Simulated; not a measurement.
Starting geometry of a relaxation of a model of amorphous Si39O82 on silicon (110), as a machine-learned potential (CHGNet) left it. It is a model cell: composition and starting density were chosen by hand.

```xyz
205
Lattice="10.9400 0.0000 0.0000 0.0000 11.6036 0.0000 0.0000 0.0000 27.9003" Properties=species:S:1:pos:R:3 pbc="T T T"
Si     4.0456    11.4689     0.4605
Si     0.1830     2.1957     0.6154
Si     3.8936     3.7172     0.0296
Si    10.8615     5.9133     0.3715
Si     4.1002     7.8411     0.4984
Si    10.9128     9.4648     0.1467
Si     9.2988    11.1592     0.2334
Si     5.7649     1.4387     0.6994
Si     9.6452     3.9435     0.2557
Si     5.6578     6.1916     0.1210
Si     9.3984     7.7148     0.2369
Si     5.4698     9.6759     0.4616
Si     2.6367    11.5802     2.3142
Si     1.4335     1.9886     2.5094
Si     2.6656     3.9510     2.2327
Si     1.2916     5.8359     2.2630
Si     2.6355     7.7527     2.2689
Si     1.2689     9.6557     2.1470
Si     8.2627    11.4151     2.3248
Si     7.0685     1.7776     2.5136
Si     8.2055     3.8372     2.2118
Si     6.8281     5.7697     2.1321
Si     8.1910     7.6635     2.2489
Si     6.8428     9.5778     2.3360
Si     4.0855     0.0012     4.1865
Si    10.8794     1.9540     4.2939
Si     4.0960     3.8824     4.1362
Si    10.9042     5.7912     4.1928
Si     4.0663     7.7292     4.1719
Si    10.9338     9.6385     4.1375
Si     9.6024    11.5685     4.2410
Si     5.4689     1.9238     4.2488
Si     9.5198     3.8828     4.1998
Si     5.4510     5.8025     4.1127
Si     9.5542     7.7158     4.1630
Si     5.4199     9.6578     4.1969
Si     2.7054     0.0182     6.0902
Si     1.3509     1.9697     6.1685
Si     2.7514     3.8890     6.1062
Si     1.3591     5.7962     6.0943
Si     2.7206     7.7274     6.1037
Si     1.3646     9.6695     6.0585
Si     8.2015     0.0193     6.1519
Si     6.8216     1.9496     6.1758
Si     8.1644     3.8923     6.1505
Si     6.7960     5.8158     6.1047
Si     8.1617     7.7342     6.0602
Si     6.8272     9.6846     6.0795
Si     4.0793    11.6013     7.9941
Si    10.9207     2.0193     8.1030
Si     4.1496     3.9303     8.0427
Si    10.9063     5.8006     7.9897
Si     4.0951     7.7585     8.0400
Si    10.8731     9.6966     7.9299
Si     9.5571     0.0863     8.0995
Si     5.4493     1.9632     8.1093
Si     9.5081     3.9141     8.1152
Si     5.5037     5.8696     8.1008
Si     9.5600     7.7364     7.9408
Si     5.4432     9.6805     7.9655
Si     2.4879    11.5048     9.7194
Si     1.5472     2.0185     9.8687
Si     2.8796     3.9719    10.0029
Si     1.4510     5.8272     9.7999
Si     2.6851     7.8066     9.9243
Si     1.1116     9.5645     9.8947
Si     8.1079     0.1582     9.9640
Si     6.7286     2.0699    10.0996
Si     8.1098     4.0125    10.0781
Si     6.8508     6.0191    10.1033
Si     8.3797     7.8692     9.9275
Si     6.9995     9.7175     9.6970
Si     3.6715    11.2581    11.6117
Si     0.7528     1.8070    12.0028
Si     4.2227     4.2157    12.0004
Si     0.6146     6.1812    11.9025
Si     3.3846     7.2679    12.1211
Si    10.1621     8.8161    11.2480
Si     8.3247    11.1201    12.2044
Si     5.3485     2.2296    12.0415
Si     9.4101     3.8078    12.0061
Si     5.5121     6.1810    12.0882
Si     7.0152     7.0730    14.0744
Si     6.2768     9.6766    12.0520
Si     0.4826     5.2571    21.2782
Si     2.0805     2.5889    26.0261
Si     8.5652     2.7529    16.8451
Si     9.4117     7.4425    20.6606
Si     1.9651     5.4355    25.7395
Si     0.2542    10.0819    20.8073
Si     5.1482     4.8942    14.7395
Si     6.9073     1.3433    18.8584
Si     0.4408     0.8691    24.2679
Si     6.1291    11.2337    24.2862
Si     9.2699     2.7690    25.2546
Si     7.2941     0.6774    25.9974
Si     0.7376     9.5251    16.1272
Si     9.8356     7.1858    15.4679
Si     5.3669     8.1458    26.0709
Si     5.8378     3.5717    20.6139
Si     1.6140     6.7737    23.8884
Si     0.7178    11.2311    18.7323
Si     1.0901     9.6375    24.9381
Si     7.6381     5.6754    16.7642
Si     3.2173     4.7697    19.6250
Si     3.0847    11.2769    18.6824
Si    10.0188     2.7514    22.4825
Si     4.5546     7.7083    23.0886
Si     3.0514     8.8371    16.7463
Si     3.2698     3.9294    16.8027
Si     7.2483     1.3089    21.7771
Si     1.6441    11.0491    13.6939
Si     6.7366     6.4180    21.3666
Si     7.0447     7.7894    18.8616
Si     5.6879     8.8607    14.9718
Si     3.1382     9.4610    20.9971
Si     7.8006     2.0464    13.8996
Si     2.2255     1.9946    14.8684
Si     7.0393    10.4410    17.3438
Si     0.0692     2.9142    15.1306
Si     2.6928     7.4563    18.5785
Si     3.3042    11.5549    25.1802
Si     1.0991     5.0007    14.9748
O      2.4206     0.3779    14.8072
O      1.8471     4.9656    20.4589
O      7.8437     2.0991    15.5401
O      6.0554     9.4850    26.7290
O      1.4574     3.8592    25.2325
O      8.6612     7.4878    14.3744
O      0.9443     5.9527    26.8974
O      4.7341     4.5151    16.3486
O      9.1871     3.7643    26.5009
O      0.7622     6.0071    22.6876
O      6.8266     4.8683    20.8318
O      8.4924     0.6512    13.4021
O      6.2800     6.8756    26.5807
O      8.4159    11.3352    26.7215
O      9.1414     6.2489    16.6298
O      8.2601     6.9224    21.7372
O      0.2049    10.8779    24.2263
O      0.2089     6.3791    14.9650
O     10.1814     2.3558    11.7833
O      7.9331     1.8789    25.0602
O      2.1298     5.0085    16.2838
O      6.8936     0.1934    22.8690
O      0.9044     8.2638    24.0854
O      4.1378     1.0870    12.2435
O      8.3158     1.8061    18.1533
O      1.2843     2.0244    27.2827
O      2.6291    10.1806    24.6477
O     10.4131     8.4974    16.2331
O      3.6925     6.1467    18.8646
O     10.5547     4.9427    12.3824
O     10.1587     2.9357    16.6085
O      6.3656     9.9944    15.9310
O     10.6519     3.8243    21.4539
O      6.2434     2.0419    13.4581
O      6.5849     9.2684    18.4196
O      3.7628    10.6881    20.1245
O      9.5672    10.0267    12.2460
O     10.1927     0.9010     0.3522
O      3.1283     6.9610    23.2650
O      0.8025     9.9614    14.5524
O      2.0483     6.3900    12.7471
O      3.0508     3.7040    18.4057
O      2.0611     1.2069    24.8463
O      6.2371     0.2198    17.8733
O      3.1069     2.4269    16.1868
O      6.1717     7.3805    20.1739
O      5.1931     8.2904    24.4647
O      8.6330     7.7547    19.2568
O      6.7769     6.6052    17.7690
O      8.4711     3.4492    13.3345
O      0.7850     9.5363    26.4982
O      4.2168     8.4309    15.5926
O      9.5623     3.5508    23.8347
O      6.4946     1.5356    27.1288
O      5.5559     9.6505    13.5577
O      6.8120     5.7269    15.3058
O     10.2284     8.7511    21.1414
O      7.7682     4.1374    17.2262
O      6.1386     2.5288    21.8332
O      0.6266     0.3256    12.7533
O      3.3921     0.0031    26.7655
O      2.8114     8.1896    20.0390
O     10.4867     1.6401    25.3635
O      7.2057     0.6218    20.2924
O      5.0293    10.4366    11.2584
O     10.4403     6.2021    20.3828
O      4.2722     8.9803    22.0927
O      4.5640     0.3721    24.2737
O      4.7643     4.9744    27.4060
O      5.6512     6.6089    22.5576
O      0.3413    10.7428    17.1718
O      3.5995     2.8615    26.5024
O      4.9646     2.8455     0.8618
O     10.7185     7.5781    12.1570
O      1.6967     9.8819    21.6717
O      3.8194     8.0352    26.6889
O      6.0694     2.7345    19.2100
O      2.7942    10.3986    12.7317
O      0.2465     1.6306    22.8427
O      4.3190     4.1561    20.6589
O      3.5682    10.2274    17.4798
O      8.7442     1.9663    21.8797
```

Method: PBE, scalar-relativistic without spin-orbit coupling (plane waves to 420 eV, PAW). Sampling: the zone centre alone; Fermi-Dirac width 0.05 eV; no spin polarisation. One k-point is coarse where levels lie close to the Fermi energy, as here: forces can move by some tenths of an eV/Å on a denser mesh. The cell may change along c alone.

Bonds are counted up to Si-Si 2.60 Å, Si-O 1.98 Å, O-O 1.58 Å. Two cations that share two anions don't count as bonded, nor two that share one unless they lie closer than Si-Si 2.38 Å.

What does the relaxation do?

The energy falls by 45 meV/atom in 36 steps, and the largest force component goes from 2.02 to 0.024 eV/Å. Self-consistency was reached. The volume changes by +0.5 %, to 3560.6 Å³ (the energy change holds a step of up to some meV/atom where a fresh plane-wave basis is taken at the new cell). Stress components of up to 1.8 GPa stay. Mean coordination at one set of cut-offs (metal atoms count anions alone where O, N, F or Cl are present; crystal and film together): Si 3.85 to 3.89, O 2.02 to 2.02. A later run seeded with moments kept them and lay lower, so this end isn't the lowest state found.

Which 6 atoms move most, and how (Å, apart from the cell's own change and a common shift)?


| atom | dx | dy | dz |
|---|---|---|---|
| Si77 | -0.30 | -1.76 | -0.51 |
| O167 | -1.30 | 0.87 | 0.57 |
| Si90 | 0.95 | -0.58 | -0.71 |
| O185 | 1.18 | 0.17 | 0.14 |
| O158 | 0.87 | -0.19 | -0.68 |
| Si119 | 0.82 | -0.17 | -0.72 |
